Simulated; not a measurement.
The structure below was relaxed with PBE (plane waves to 420 eV, PAW, no SOC).

Space group Im-3m (No. 229); a = b = c = 2.500 Å, α = β = γ = 90.00°

| atom | site | symmetry | x | y | z |
|---|---|---|---|---|---|
| Be | 2a | m-3m | 0.0000 | 0.0000 | 0.0000 |

Q: Write out a cell with all atoms.

A: 
```cif
data_Be2
_chemical_formula_sum 'Be2'
_space_group_name_H-M_alt 'P 1'
_space_group_IT_number 1
_cell_length_a 2.50019
_cell_length_b 2.50019
_cell_length_c 2.50019
_cell_angle_alpha 90.000
_cell_angle_beta 90.000
_cell_angle_gamma 90.000
loop_
_space_group_symop_operation_xyz
  'x, y, z'
loop_
_atom_site_label
_atom_site_type_symbol
_atom_site_fract_x
_atom_site_fract_y
_atom_site_fract_z
_atom_site_occupancy
Be1 Be 0.00000 0.00000 0.00000 1
Be2 Be 0.50000 0.50000 0.50000 1
```
This is the conventional cell.

No phonon test of stability was made. The cell was made from Nb by this change: Nb → Be; the result is a model cell, its experimental status unchecked. This is not the structure that Be has at room temperature and ambient pressure.

The program is a code for electronic structure.
